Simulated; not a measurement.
# O_Hf in monoclinic HfO2

The numbers are results of PBE, PAW (plane waves to 420 eV), not measurements. Cell: 96 sites, 2×2×2 repeats of a cell of 12 atoms; final energies on a 2×2×2 shifted mesh. Site at the start: the Hf site. Charged cells carry a point-charge image correction with potential alignment at far atoms. Dielectric constants: PBE linear response of the host. Host gap at this level: 4.04 eV. A cell of this size leaves errors of a few tenths of an eV. The semilocal functional narrows the gap, so deep levels can fall outside it. Spin–orbit coupling is left out, which matters for these heavy elements. Each state is the lowest found from its start.

Formation energies E_f are given with the Fermi level at the valence-band maximum. Chemical conditions: Hf-rich (Δμ(Hf) = 0.00 eV, Δμ(O) = -5.19 eV; only phases computed here count, gases as isolated molecules at 0 K); O-rich (Δμ(Hf) = -10.38 eV, Δμ(O) = 0.00 eV; only phases computed here count, gases as isolated molecules at 0 K). Reference phases: Hf: hcp Hf, O: O2 molecule in a box.

In at least one state atoms left their starting sites on relaxation (a large move, or an atom on the emptied site), so the name describes the start.

Charges with a result: +2, +1, 0, −1, −2. Others weren't obtained, and one of them could lie lower, also by skipping a charge.

| charge | moment (μB) | point group | largest move off a lattice site (Å) | image correction with alignment (eV) | E_f, Hf-rich (eV) | E_f, O-rich (eV) | above the lowest spin state (eV) |
|---|---|---|---|---|---|---|---|
| +2† | 2.0 | – | 1.30 | -0.63 | – | – | 0.00 |
| +2† | not spin-polarised | – | 1.31 | -0.68 | – | – | 0.16 |
| +1† | 1.0 | – | 1.28 | -0.38 | – | – | 0.00 |
| 0† | not spin-polarised | – | 0.85 | 0.00 | 20.07 | 4.50 | 0.00 |
| −1 | 1.0 | C1 | 1.20 | 0.48 | 20.04 | 4.47 | 0.00 |
| −2 | not spin-polarised | C1 | 1.08 | 1.15 | 20.89 | 5.32 | 0.00 |

† Not settled in this cell, so no level is given: charge +2: a large or scattered potential alignment, level within 0.1 eV of a band edge or past it; charge +1: carriers not clearly localised; charge 0: level within 0.1 eV of a band edge or past it.

Point groups are those of the whole cell at tolerances of 0.03 and 0.1 Å ("near" where only the looser one holds); none is given for unsettled states.

Transition levels above the valence-band maximum: ε(−1/−2) = 0.86 eV. With a charge missing or unsettled, these needn't be thermodynamic levels.

Flagged in the runs: a doubtful potential alignment, a host whose relaxation on this sampling wasn't shown to rest, a strain field that reaches the edge of the cell.

All states together cost about 30 core-hours (a rough figure).
